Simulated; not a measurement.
Output of an unnamed-code run (abridged):

```
WARN the atoms were moved onto the symmetric positions of the space group found under crystal.symmetry.tolerance 1.0e-5 (fractional …
WARN basis.ecutwfc = 420 eV, the default
WARN dft: RAYON_NUM_THREADS=1 ignored (pool sized by the plan → 1); use --threads N
Pseudopotentials: kind: paw
Pseudopotential: Cd, paw, valence charge 20
Pseudopotential: I, paw, valence charge 17
Crystal: 9 atoms, lattice volume = 335.208 Å³
Basis set: ecut = 420 eV, 6547 PW (Γ), exchange–correlation on 60×60×300 points (8 copies of the dense FFT grid, shifted against one another)
Bands: 98, of which v1, the nominal top of the filled ones, is band 81 counted from 1 (80 counted from 0)
Symmetry: 12 space group operations
Space group: P-3m1 (ITA 164), of the structure as read, at distance tolerance 6.9e-5 Å
k-points: 7 of 36
PAW frozen core: Cd, regenerated for the run's functional, and the local potential with it
PAW frozen core: I, regenerated for the run's functional, and the local potential with it
Initial density: superposition of atomic densities (chi_scale 0.1, normalization cell, long waves kept (reshape's long-wave potential 0.24 eV rms))
Initial wavefunctions: pseudopotential atomic-orbital guess
Eigensolver: davidson
Functional: x = revpbe(κ = 1.245, μ = 0.2195149727645171), c = pbe(β = 0.06672455060314922)
SCF iter   1: F=—  HF=-69911.199822 eV  |F-HF|=—  |Δ(HF+E_count)|=         —  Δρ=6.10e-2  dr2=2.65e1  ethr=3.10e-3  ⟨swp⟩=7.9  Hψ=2837  notcnv=0  defer=10
all-band conjugate gradients solve this SCF's bands
preconditioner: auto → Resta (q_TF=auto, 2.417 Å⁻¹)
SCF iter   2: F=—  HF=-69903.483452 eV  |F-HF|=—  |Δ(HF+E_count)|=    7.72e0  Δρ=1.27e-2  dr2=6.23e-1  ethr=3.10e-3  ⟨swp⟩=3.7  Hψ=1470  notcnv=0  defer=75
SCF iter   3: F=—  HF=-69903.399254 eV  |F-HF|=—  |Δ(HF+E_count)|=   8.42e-2  Δρ=5.93e-3  dr2=6.61e-2  ethr=3.84e-4  ⟨swp⟩=3.3  Hψ=961  notcnv=0  defer=75
SCF iter   4: F=—  HF=-69903.439521 eV  |F-HF|=—  |Δ(HF+E_count)|=   4.03e-2  Δρ=1.48e-3  dr2=7.68e-3  ethr=4.08e-5  ⟨swp⟩=3.0  Hψ=1268  notcnv=0  defer=75
SCF iter   5: F=—  HF=-69903.443013 eV  |F-HF|=—  |Δ(HF+E_count)|=   3.49e-3  Δρ=4.66e-4  dr2=1.04e-3  ethr=4.74e-6  ⟨swp⟩=2.4  Hψ=1290  notcnv=0  defer=75
SCF iter   6: F=—  HF=-69903.443866 eV  |F-HF|=—  |Δ(HF+E_count)|=   8.52e-4  Δρ=1.29e-4  dr2=8.93e-5  ethr=6.39e-7  ⟨swp⟩=2.1  Hψ=929  notcnv=0  defer=75
SCF iter   7: F=—  HF=-69903.443912 eV  |F-HF|=—  |Δ(HF+E_count)|=   4.69e-5  Δρ=4.38e-5  dr2=3.31e-5  ethr=5.51e-8  ⟨swp⟩=2.4  Hψ=935  notcnv=0  defer=75
SCF iter   8: F=—  HF=-69903.443927 eV  |F-HF|=—  |Δ(HF+E_count)|=   1.45e-5  Δρ=1.95e-5  dr2=4.24e-6  ethr=2.04e-8  ⟨swp⟩=2.0  Hψ=778  notcnv=0  defer=75
SCF iter   9: F=—  HF=-69903.443934 eV  |F-HF|=—  |Δ(HF+E_count)|=   7.25e-6  Δρ=5.93e-6  dr2=1.72e-7  ethr=2.62e-9  ⟨swp⟩=2.3  Hψ=824  notcnv=0  defer=75
SCF iter  10: F=-69903.443936 eV  HF=-69903.443936 eV  |F-HF|=5.74e-8  |Δ(HF+E_count)|=   1.34e-6  Δρ=2.19e-6  dr2=2.76e-8  ethr=6.17e-11  ⟨swp⟩=15.9  Hψ=4025  notcnv=0
SCF 1 converged in 10 iterations: F = -69903.443936 eV  dr2 = 2.76e-8
SCF converged after 10 iterations
Free energy (F): -69903.443936 eV
Harris-Foulkes:  -69903.443936 eV  (|F-HF|=5.74e-8)
Internal energy: -69903.443936 eV  (E = F + TS)
E sigma→0 (E₀):  -69903.443936 eV
Fermi energy:    7.028264 eV
--- Per-component energies (eV) ---
  E_band       = -3833.485382
  E_kinetic    = 2277.013399
  E_local      = -27848.322980  (includes V_loc(G=0)·N_el)
  E_nonlocal   = 1048.091132
  E_hartree    = 12792.587639
  E_xc         = -1118.600456
  E_vxc        = -1253.909319  (∫ρ·V_xc dr)
  E_paw        = -41057.555216  (= ΣΔE_a)
  E_vpaw       = -3641.526884  (= ΣTr[D̂ρ^β])
  E_aug_tail   = -0.013934  (compensation charges beyond the density's cutoff)
  E_ewald      = -15996.139626
  E_core_change = -0.503894  (= ΣΔE_core)
  E_smearing   = -0.000000  (= −TS)
  E_closure    = -0.000000  (closes the sum)
  Σ components = -69903.443936   (vs F -69903.443936, Δ=0.00e0)
--- Forces (eV/Å), atoms counted from 1 ---
  atom   1  Cd    -0.00000000     0.00000000    -0.00901061
  atom   2  Cd     0.00000000    -0.00000000     0.00901061
  atom   3  Cd    -0.00000000     0.00000000     0.00000000
  atom   4  I      0.00000000     0.00000000     0.33135449
  atom   5  I     -0.00000000    -0.00000000    -0.33135449
  atom   6  I     -0.00000000    -0.00000000     0.36165022
  atom   7  I      0.00000000     0.00000000    -0.36165022
  atom   8  I      0.00000000     0.00000000    -0.35199624
  atom   9  I      0.00000000    -0.00000000     0.35199624
  max |Σ_I F_I| component: 1.11e-16 eV/Å
--- Stress (GPa, compression-positive) ---
        3.187443       0.000000       0.000000
        0.000000       3.187443       0.000000
        0.000000      -0.000000       2.887857
  P = ⅓ Tr σ = 3.0876 GPa (30.876 kbar)
  The stress holds the Pulay correction. Without it, at fixed plane waves, as pw.x and ABINIT print it: P = 3.0716 GPa
--- Band table (eV; the first three rows and the last of 7) ---
  k-point 0: bands = ["-95.6425", "-95.6425", "-95.6413", "-56.7129", "-56.7129", "-56.7129", "-56.7129", "-56.7117", "-56.7117", "-56.7082", "-56.7082", "-56.7068", "-37.9430", "-37.9430", "-37.9430", "-37.9430", "-37.9369", "-37.9369", "-37.9369", [...]
  k-point 1: bands = ["-95.6425", "-95.6425", "-95.6413", "-56.7130", "-56.7130", "-56.7129", "-56.7129", "-56.7117", "-56.7117", "-56.7082", "-56.7082", "-56.7068", "-37.9430", "-37.9430", "-37.9429", "-37.9429", "-37.9369", "-37.9369", "-37.9367", [...]
  k-point 2: bands = ["-95.6425", "-95.6425", "-95.6413", "-56.7131", "-56.7131", "-56.7130", "-56.7130", "-56.7119", "-56.7117", "-56.7082", "-56.7082", "-56.7067", "-37.9430", "-37.9430", "-37.9425", "-37.9425", "-37.9369", "-37.9368", "-37.9364", [...]
  k-point 6: bands = ["-95.6425", "-95.6425", "-95.6413", "-56.7131", "-56.7131", "-56.7131", "-56.7131", "-56.7119", "-56.7119", "-56.7081", "-56.7081", "-56.7067", "-37.9426", "-37.9426", "-37.9426", "-37.9426", "-37.9366", "-37.9365", "-37.9365", [...]
```

The structure:

```xyz
9
Lattice="4.2355 0.0000 0.0000 -2.1178 3.6681 0.0000 0.0000 0.0000 21.5759" Properties=species:S:1:pos:R:3 pbc="T T T"
Cd     2.1178     1.2227     7.1874
Cd     0.0000     2.4454    14.3886
Cd     0.0000     0.0000     0.0000
I      0.0000     2.4454     1.7017
I      2.1178     1.2227    19.8743
I      0.0000     2.4454     8.8828
I      2.1178     1.2227    12.6931
I      0.0000     0.0000     5.4889
I      0.0000     0.0000    16.0870
```

Task: What input produced this log?

Result: Other spellings and defaults could give the same log, and not every line can be read from it. The input that was run (DFT, revPBE, plane waves, PAW files made with PBE):

Unnamed-code input:
```yaml
# CdI2
crystal:
  lattice:
    - [4.23552000, 0.00000000, 0.00000000]
    - [-2.11776000, 3.66806800, 0.00000000]
    - [0.00000000, 0.00000000, 21.57594900]
  atoms:
    - { symbol: Cd, position: [0.66666700, 0.33333300, 0.33312000] }
    - { symbol: Cd, position: [0.33333300, 0.66666700, 0.66688000] }
    - { symbol: Cd, position: [0.00000000, 0.00000000, 0.00000000] }
    - { symbol: I, position: [0.33333300, 0.66666700, 0.07887000] }
    - { symbol: I, position: [0.66666700, 0.33333300, 0.92113000] }
    - { symbol: I, position: [0.33333300, 0.66666700, 0.41170000] }
    - { symbol: I, position: [0.66666700, 0.33333300, 0.58830000] }
    - { symbol: I, position: [0.00000000, 0.00000000, 0.25440000] }
    - { symbol: I, position: [0.00000000, 0.00000000, 0.74560000] }
kpoints:
  mp_grid: { grid: [6, 6, 1] }
hamiltonian:
  xc: revpbe
  pseudopotentials: { paw: { folder: ./paw }, kind: paw }
scf:
  occupations: { method: gaussian, width: 0.01 eV }
output:
  forces: true
  eigenvalues: true
  stress: true
```

The starting cell comes from a database of computed structures (which also holds hypothetical and non-ambient phases and stackings), without a prior relaxation at this level. Its lattice was rescaled by a random factor within 2.5 % of one. Spin-orbit coupling is off. With a pressure of about 3 GPa the cell is away from its equilibrium volume at this level. The unnamed code's pressure includes its estimate of the finite-basis (Pulay) stress.

The unnamed code is a quantum-chemistry and plane-wave program.
